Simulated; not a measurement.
```xyz
68
Lattice="11.6025 0.0016 0.1609 0.0005 3.8671 -0.0760 -0.8715 -0.9114 29.1500" Properties=species:S:1:pos:R:3 pbc="T T T"
Si     8.2835    -0.4907     2.0827
Si     4.4488    -0.6946     2.0185
Si     0.6065    -0.2290     1.7781
Si     6.4130    -0.7957     0.6930
Si     2.7142    -0.9578     0.3782
Si    10.2041    -0.3854     0.7369
Si    10.2658     1.5638     4.7164
Si     6.3361     1.4577     4.7315
Si     2.4642     1.5083     4.6345
Si     8.2956     1.4697     3.4009
Si     4.4215     1.2985     3.3373
Si     0.6086     1.6770     3.1629
Si     8.2693    -0.3689     7.4825
Si     4.3536    -0.3614     7.4532
Si     0.5159    -0.3828     7.3820
Si     6.3223    -0.4381     6.1337
Si     2.4529    -0.3999     6.0370
Si    10.2218    -0.3557     6.1290
Si    10.1702     1.6070    10.2149
Si     6.2807     1.6244    10.1263
Si     2.3769     1.6196    10.1415
Si     8.2557     1.5909     8.8137
Si     4.3310     1.5984     8.7850
Si     0.4983     1.5782     8.7039
Si     8.1999    -0.2690    12.8893
Si     4.3041    -0.2695    12.8502
Si     0.3970    -0.2510    12.9692
Si     6.2698    -0.2846    11.5244
Si     2.3287    -0.2866    11.5566
Si    10.1679    -0.2982    11.6140
Si     9.9519     1.7544    15.8682
Si     6.2583     1.6889    15.4744
Si     2.4277     1.7324    15.5733
Si     8.2257     1.6902    14.1962
Si     4.3206     1.6879    14.1688
Si     0.3764     1.7131    14.3347
Ge     4.6768    -0.1526    18.5980
Ge    10.4950    -0.3144    19.0943
Ge     0.8388     1.7384    17.6572
Ge     6.6037    -0.2219    16.9019
Ge     3.8808     1.8787    21.7663
Ge     9.5436     1.8083    21.7614
Ge     1.7857    -0.1916    20.7093
Ge     7.3630    -0.1159    20.4713
Pt    -0.0646    -0.3294    22.4828
Pt     5.7374    -0.0972    22.4039
Pt     5.6046     1.8046    20.0122
Pt    -0.0268     1.5822    20.2041
Pt     2.8129     1.7663    19.3145
Pt     8.5578     1.8187    19.3475
Pt     2.5906    -0.1799    17.1187
Pt     9.1609    -0.1476    17.1030
Ge     4.6815     0.0689    24.8032
Ge    -1.3225    -0.4836    24.7976
Ge     0.8250     1.6566    23.8294
Ge     6.8020     1.8702    23.6333
Ge     3.7349     2.0624    27.7421
Ge     9.6467     0.6560    28.4155
Ge     1.7327     0.1038    26.5400
Ge     7.5203    -0.0318    26.9466
Pt     0.6544     0.0319    28.7540
Pt     5.4623     0.1806    28.3380
Pt     5.6503     2.0311    26.0492
Pt    -0.4903     1.2972    26.2215
Pt     2.8068     2.0264    25.2915
Pt     8.4062     1.8452    25.5202
Pt     2.8336     0.0095    23.1023
Pt     8.6019    -0.0680    23.1128
```

The first 36 atoms are the substrate (Si), the rest the film (PtGe).

All values below come from PBE (plane waves to 420 eV, PAW). Spin–orbit coupling is left out; the runs are not spin-polarised; PBE gaps are too small against experiment. Its k-point mesh 3×7×1, Fermi–Dirac width 0.05 eV.

Question: Describe the bonding at the interfaces and give the barriers.

Answer: A periodic stack without vacuum, PtGe (0 0 1) on silicon (0 0 1) (film strained to the substrate, started from cuts of the bulks and a machine-learned relaxation; slabs Si36 and Ge16Pt16, both on their formulas): substrate slab Si36, film Ge16Pt16, surface cells [[-3, 0], [-1, -1]] and [[2, 0], [0, 1]], film strained by -0.5 and +3.3 %, outermost planes Si/Si and Pt/Pt as cut, which need not be the usual terminations.
interface area: 44.9 Å²
period: 29.14 Å
heights between the nearest atoms of the two slabs at the two interfaces: 1.04 and 0.72 Å
Pt–Si contacts across the interfaces within 1.22 times the sum of covalent radii: 9, mean 2.44 Å
Ge–Si contacts across the interfaces within 1.22 times the sum of covalent radii: 7, mean 2.51 Å
hole barrier (PBE, at the middle of a substrate layer that carries a field): 0.05 eV
electron barrier (PBE, at the middle of a substrate layer that carries a field): 0.55 eV
slope of the mean potential energy in the substrate: +1.3 MV/cm × e, so the two interfaces have different barriers, to either side of these mid-layer values, and the small hole barrier is not settled for either one
